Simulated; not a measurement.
The reference is PbSe in the rock salt structure (space group Fm-3m, No. 225; a = 6.218 Å).

Now apply this change: cell and atoms relaxed at a pressure of 4.5 GPa.

Levels (PAW): PBE (420 eV, scalar-relativistic without spin-orbit coupling); r2SCAN (500 eV, without spin-orbit coupling); HSE06 (420 eV, no spin-orbit coupling).

At the geometry relaxed with PBE, these levels gave the following band gaps, in shuffled order: (a) 0.45 eV, (b) 0.55 eV, (c) 0.17 eV.

Q: Match each gap to its level.

A: (a) r2SCAN; (b) HSE06; (c) PBE.

Single points use the geometry relaxed with PBE. The hybrid gap comes from the SCF mesh plus the semilocal run's edge points and a few special points and is an upper bound. With Pb present, leaving out spin-orbit coupling can change the band edges. Load acts through the strain it causes; cell and atoms are relaxed under it. No phonon test of stability was made. A zero or small gap of PbSe under pressure 4.5 GPa can be the functional's error rather than a property of the material.
